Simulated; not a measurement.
Consider this model of amorphous Si24O48 on hcp Ti (0001). The frame is taken from a snapshot of dynamics held at 1200 K (mean kinetic temperature of the stretch 1209 K), run with the CHGNet potential and a short-range wall. O atoms were pushed apart under 1.9 Å during the dynamics, to hinder bonds among them. The film was packed at a set density and make-up, and crystal atoms are held in the hot stages. The stretch lasted under a few ps.

```xyz
120
Lattice="8.8159 0.0000 0.0000 0.0000 10.1797 0.0000 0.0000 0.0000 21.4235" Properties=species:S:1:pos:R:3 pbc="T T T"
Ti     2.1789     1.0928    21.1627
Ti     8.6085     3.0280     0.2454
Ti     2.1351     5.0146     0.1470
Ti     0.4892     8.2893    20.8035
Ti     4.7716     0.3967     0.2791
Ti     2.4989     3.1893    19.7408
Ti     4.5605     6.2819    21.1184
Ti     2.9045     8.2233     0.3185
Ti     7.6627     0.0145     0.1299
Ti     5.4964     3.2724    20.9123
Ti     7.6614     5.2494    20.7319
Ti     6.3047     7.7081     0.4590
Ti     0.0000     1.6966     2.6258
Ti     1.4693     4.2416     2.6258
Ti     0.0000     6.7865     2.6258
Ti     1.4693     9.3314     2.6258
Ti     2.9386     1.6966     2.6258
Ti     4.4080     4.2416     2.6258
Ti     2.9386     6.7865     2.6258
Ti     4.4080     9.3314     2.6258
Ti     5.8773     1.6966     2.6258
Ti     7.3466     4.2416     2.6258
Ti     5.8773     6.7865     2.6258
Ti     7.3466     9.3314     2.6258
Ti     1.4693     0.8483     4.9515
Ti     0.0000     3.3932     4.9515
Ti     1.4693     5.9382     4.9515
Ti     0.0000     8.4831     4.9515
Ti     4.4080     0.8483     4.9515
Ti     2.9386     3.3932     4.9515
Ti     4.4080     5.9382     4.9515
Ti     2.9386     8.4831     4.9515
Ti     7.3466     0.8483     4.9515
Ti     5.8773     3.3932     4.9515
Ti     7.3466     5.9382     4.9515
Ti     5.8773     8.4831     4.9515
Ti     8.4591     1.6503     7.3826
Ti     0.8372     4.2306     8.0794
Ti     0.1198     6.6399     7.5756
Ti     1.5672     9.5265     7.1337
Ti     3.2850     1.8079     7.8652
Ti     4.5584     4.2817     8.6023
Ti     2.7336     6.7117     7.3114
Ti     4.1953     9.1986     7.7201
Ti     5.9679     1.1203     8.2592
Ti     6.8550     3.9437     7.6562
Ti     5.9385     6.7909     7.7907
Ti     7.8327     8.9885     8.4452
Si     6.2015     9.0359    10.5571
Si     5.4581     7.7202    19.4204
Si     1.6445     8.5688    10.0493
Si     0.9837     3.3989    12.9640
Si     4.7971     0.1828    15.4193
Si     2.7484     2.8204    10.6142
Si     0.7699     0.5365    11.7840
Si     6.1273     5.4441    11.0361
Si     5.7292     2.8308    14.6306
Si     3.0435     8.6738    19.4719
Si     8.0288     3.9389    16.4197
Si     2.4360     0.4100    10.2251
Si     5.1743     7.2981    12.8490
Si     1.4314     4.1717    15.8701
Si     2.5993     8.2893    14.0237
Si     6.5920     9.2559    17.8779
Si     7.0709     1.9985    10.6277
Si     8.2255     6.1089    11.6523
Si     3.4919     2.7117    17.0942
Si     2.8254     6.9060    16.9360
Si     0.2652     8.8537    13.2728
Si     7.5451     1.8380    18.9039
Si     6.0346     6.6154    16.8361
Si     4.7466     3.6645    11.4174
O      1.6899     1.6410    19.3828
O      0.4621     7.5136     9.0832
O      2.8211     8.0760     8.6940
O      5.5435     8.1203     9.2238
O      0.6239     1.8088    12.9652
O      4.3834     6.5480    17.0894
O      7.2656     3.2646    15.0781
O      5.1329     3.1903    13.1848
O      4.0146     4.6546     0.6628
O      2.8325     0.0228     1.2831
O      2.5634     3.2952     9.0329
O      7.0895     1.8115    20.5398
O      0.7308     9.8193     0.2062
O      6.8904     5.0058    17.0273
O      6.1281     6.2596    19.8522
O      4.3615     3.2828    15.8650
O      0.2470     5.0822     6.0749
O      2.7730     4.9634     6.3791
O      2.1966     5.4778    16.5266
O      2.0038     3.8445    11.6754
O      0.0438     4.8577     1.2344
O      5.0560     8.6428    11.6759
O      0.9440     6.6542    21.2423
O      1.7726     4.2443    14.1843
O      7.9360     7.9709     1.3529
O      8.5721     7.4854    12.3486
O      6.2818     5.3892     6.3496
O      7.2638    10.0687     6.9866
O      4.7858     0.4899     6.9524
O      8.6268     4.5531    12.5957
O      0.2488     4.3177    20.1754
O      4.6405     7.5483     1.3192
O      1.9335     2.8666    16.7247
O      5.6642     5.6875     9.3708
O      5.3356     2.6881     7.6356
O      5.4815    10.1272    16.9525
O      5.8246     1.1358    14.7205
O      4.7946     7.8954     6.3905
O      5.6937     1.0666    10.3160
O      1.5286     1.4140     7.2481
O      3.8109     3.4713    18.4459
O      1.2676     2.1826     1.1988
O      2.5253     7.5371    18.3703
O      8.1463     0.7569    10.8010
O      5.9890     9.3596    20.8195
O      7.4643     0.1934    18.5968
O      2.4369     7.9525    15.6521
O      3.5684     7.0990    13.2163
```

Computed with PBE, scalar-relativistic without spin-orbit coupling (plane waves to 420 eV, PAW). Sampling: a 2×2×1 Γ-centred mesh; Fermi-Dirac width 0.1 eV; no spin polarisation.

Task: What static pressure (without the ions' kinetic part) does the frame have on this sampling and cutoff?

Result: 1.27 GPa

Task: What forces act on the atoms?

Result: 
| atom | Fx | Fy | Fz |
|---|---|---|---|
| Ti1 | -1.13 | -0.53 | -0.12 |
| Ti2 | -0.72 | -0.55 | -0.51 |
| Ti3 | -0.76 | 1.19 | 1.10 |
| Ti4 | -0.20 | -2.71 | -1.99 |
| Ti5 | -0.62 | 0.36 | -0.54 |
| Ti6 | -1.18 | 0.81 | -1.75 |
| Ti7 | -1.23 | -2.91 | 0.89 |
| Ti8 | -0.39 | 0.30 | 2.17 |
| Ti9 | -1.52 | 1.32 | 0.46 |
| Ti10 | -0.21 | -0.47 | 1.73 |
| Ti11 | -1.04 | 1.73 | 1.10 |
| Ti12 | 1.75 | 2.14 | -2.60 |
| Ti13 | -0.70 | -0.91 | 1.30 |
| Ti14 | -0.59 | -0.25 | 0.77 |
| Ti15 | 0.65 | -0.61 | -0.55 |
| Ti16 | 0.05 | 0.05 | -0.11 |
| Ti17 | 0.08 | -0.25 | -0.57 |
| Ti18 | 0.01 | -0.21 | -1.20 |
| Ti19 | 0.34 | 0.00 | 0.38 |
| Ti20 | -0.27 | -0.20 | -0.13 |
| Ti21 | 0.64 | 0.19 | -0.08 |
| Ti22 | 0.19 | -0.14 | -0.33 |
| Ti23 | -0.38 | -1.14 | 2.87 |
| Ti24 | -0.48 | 1.01 | 2.45 |
| Ti25 | 0.08 | 0.55 | -0.49 |
| Ti26 | -0.39 | 0.18 | 0.16 |
| Ti27 | 0.99 | 0.65 | -1.17 |
| Ti28 | 0.22 | 0.08 | 0.08 |
| Ti29 | -0.41 | 0.08 | 0.62 |
| Ti30 | 0.21 | 0.69 | 0.42 |
| Ti31 | -0.07 | -0.08 | 0.86 |
| Ti32 | 0.09 | -0.12 | -0.04 |
| Ti33 | 0.12 | -0.05 | 0.16 |
| Ti34 | -0.04 | 0.01 | 0.00 |
| Ti35 | 1.61 | 0.51 | -1.40 |
| Ti36 | 1.10 | 0.40 | -0.95 |
| Ti37 | 0.67 | -0.56 | -0.09 |
| Ti38 | 1.01 | -0.19 | -1.46 |
| Ti39 | -1.36 | -0.61 | -1.44 |
| Ti40 | 0.66 | 0.10 | 1.92 |
| Ti41 | 0.30 | -1.14 | -1.29 |
| Ti42 | -1.45 | 0.74 | 0.97 |
| Ti43 | 1.03 | -0.66 | -0.09 |
| Ti44 | -1.28 | -2.37 | 1.97 |
| Ti45 | 1.59 | -0.96 | 1.96 |
| Ti46 | 1.40 | -0.14 | -0.23 |
| Ti47 | -0.36 | 0.02 | -0.15 |
| Ti48 | 0.26 | 0.00 | -0.16 |
| Si49 | -0.69 | -0.17 | -0.80 |
| Si50 | -0.50 | 3.38 | -1.31 |
| Si51 | -0.26 | -2.80 | -1.27 |
| Si52 | -0.11 | 3.62 | -1.49 |
| Si53 | -2.34 | -1.82 | 1.87 |
| Si54 | 0.70 | -1.18 | 0.86 |
| Si55 | -1.72 | -0.15 | 0.24 |
| Si56 | -1.82 | 0.37 | -0.03 |
| Si57 | -2.00 | -0.99 | 1.36 |
| Si58 | 1.05 | 0.04 | -0.27 |
| Si59 | -2.87 | -0.02 | 0.47 |
| Si60 | 1.82 | 2.56 | -0.24 |
| Si61 | 0.47 | 0.77 | -0.93 |
| Si62 | 1.04 | 1.51 | -1.59 |
| Si63 | 0.58 | -0.41 | 0.10 |
| Si64 | -1.38 | -1.84 | -1.59 |
| Si65 | -0.61 | 1.19 | -0.75 |
| Si66 | 1.66 | -3.67 | 0.34 |
| Si67 | 2.19 | -2.63 | -1.75 |
| Si68 | -0.44 | 0.75 | -2.33 |
| Si69 | 0.35 | -0.20 | -0.05 |
| Si70 | -0.07 | 0.98 | -0.92 |
| Si71 | 0.59 | -0.90 | -0.63 |
| Si72 | 2.41 | -0.90 | 1.88 |
| O73 | -0.41 | -0.07 | 0.39 |
| O74 | -0.31 | 1.56 | 1.69 |
| O75 | -0.87 | 0.62 | 0.21 |
| O76 | 0.35 | 1.27 | -1.47 |
| O77 | 0.47 | 0.68 | -0.07 |
| O78 | 2.35 | -0.57 | -0.45 |
| O79 | -0.60 | 0.32 | 0.13 |
| O80 | -0.26 | 0.85 | -1.22 |
| O81 | 0.18 | -0.61 | -0.07 |
| O82 | 2.22 | -0.94 | 1.42 |
| O83 | -0.46 | 1.92 | -1.20 |
| O84 | 0.46 | 0.23 | 0.70 |
| O85 | 0.52 | 2.35 | 0.53 |
| O86 | 0.10 | 1.16 | -0.23 |
| O87 | 1.30 | -0.89 | -0.30 |
| O88 | 3.20 | 0.06 | -2.83 |
| O89 | -2.04 | -0.79 | 1.56 |
| O90 | 0.88 | -0.30 | -0.83 |
| O91 | -1.28 | -0.69 | 0.10 |
| O92 | -0.67 | -1.17 | -0.01 |
| O93 | -0.46 | -0.47 | 0.73 |
| O94 | 0.55 | -0.40 | 1.14 |
| O95 | 1.10 | -0.81 | -0.35 |
| O96 | -0.77 | -1.89 | 2.25 |
| O97 | 1.48 | 0.61 | -0.12 |
| O98 | 0.11 | 0.52 | 0.86 |
| O99 | -1.78 | -1.07 | 0.07 |
| O100 | -0.20 | 0.79 | 0.14 |
| O101 | -0.59 | 1.86 | -2.84 |
| O102 | -0.97 | 1.17 | -0.64 |
| O103 | 2.05 | -1.41 | -1.09 |
| O104 | -3.43 | -0.29 | 1.11 |
| O105 | -1.43 | 0.23 | -0.74 |
| O106 | 0.70 | -1.14 | 0.56 |
| O107 | -2.10 | 2.97 | 0.20 |
| O108 | 0.49 | -1.02 | 0.02 |
| O109 | 1.40 | 2.96 | -1.33 |
| O110 | -0.76 | -1.62 | 0.20 |
| O111 | 0.29 | -1.28 | -0.94 |
| O112 | -0.23 | -0.95 | -0.45 |
| O113 | 1.06 | 0.87 | 1.88 |
| O114 | 0.95 | 0.10 | 1.46 |
| O115 | -1.77 | -0.03 | -0.68 |
| O116 | 1.73 | 0.05 | 1.63 |
| O117 | 0.29 | 0.91 | -0.15 |
| O118 | 1.54 | 1.64 | 1.06 |
| O119 | 0.49 | -1.03 | 0.92 |
| O120 | -1.21 | 0.95 | 1.00 |
(forces in eV/Å)
